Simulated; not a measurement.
HfS2 on HfS2 on HfS2 (HfS2 octahedral (1T); facing atoms over hollows; the middle layer is antiparallel to the outer two, a hypothetical stacking unlike that of the 1T bulk crystal, whose layers are all parallel), space group P3m1.

```xyz
9
Lattice="3.6177 0.0000 0.0000 -1.8089 3.1330 0.0000 0.0000 0.0000 32.9000" Properties=species:S:1:pos:R:3 pbc="T T T"
S      1.8089     1.0443     9.1414
Hf     0.0000     0.0000    10.5967
S      0.0000     2.0887    12.0486
S      1.8089     1.0443    14.9986
Hf     0.0000     2.0887    16.4500
S      0.0000     0.0000    17.9011
S      1.8089     1.0443    20.8517
Hf     0.0000     0.0000    22.3035
S      0.0000     2.0887    23.7584
```

All values below come from PBE+D3(BJ) (plane waves to 420 eV, PAW). Spin–orbit coupling is left out; PBE gaps are too small against experiment. Its k-point mesh 9×9×1, Fermi–Dirac width 0.01 eV. A dipole correction is on.

Problem. List the levels next to the gap at Γ, from the top of the valence band (the table ends after a fixed count of bands, which can cut a degenerate set).

Solution. 
| band | E − E_v (eV) |
|---|---|
| v4 | -0.068 |
| v3 | -0.068 |
| v2 | 0.000 |
| v1 | 0.000 |
| c1 | 1.969 |
| c2 | 1.969 |
| c3 | 1.998 |
| c4 | 1.998 |
